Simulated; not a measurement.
Strongest site found for several adsorbates on hcp Co, ferromagnetic (0001).

All values below come from PBE (plane waves to 420 eV, PAW).

Counted are starts at which the adsorbate stayed whole and on top. Thin slabs; no dispersion, zero-point or thermal terms; negative values mean binding.

| adsorbate, area an adsorbate | reference | bonded to | E_ads (eV) | shortest bond to the host (Å) |
|---|---|---|---|---|
| Li, 5 Å² | an atom of bcc Li | 3 Co | -0.12 | 2.55 |
| Cl, 22 Å² | ½ Cl2(g) | 3 Co | … | 2.34 |
| F, 22 Å² | ½ F2(g) | 3 Co | … | 2.07 |
| S, 11 Å² | ⅛ S8(g) | 3 Co | … | 2.20 |
| S, 22 Å² | ⅛ S8(g) | 3 Co | … | 2.18 |
| S, 5 Å² | ⅛ S8(g) | 3 Co | 0.10 | 2.23 |
| OH, 22 Å² | H2O(g) − ½ H2(g) | 3 Co | -0.22 | 2.00 |
| OH, 5 Å² | H2O(g) − ½ H2(g) | 2 Co | … | 2.00 |
| N, 22 Å² | ½ N2(g) | 3 Co | -0.38 | 1.76 |

Q: Complete the blanks.

A: 
- Cl, 22 Å², E_ads (eV): -2.15
- F, 22 Å², E_ads (eV): -3.07
- S, 11 Å², E_ads (eV): -1.29
- S, 22 Å², E_ads (eV): -2.07
- OH, 5 Å², E_ads (eV): 0.62
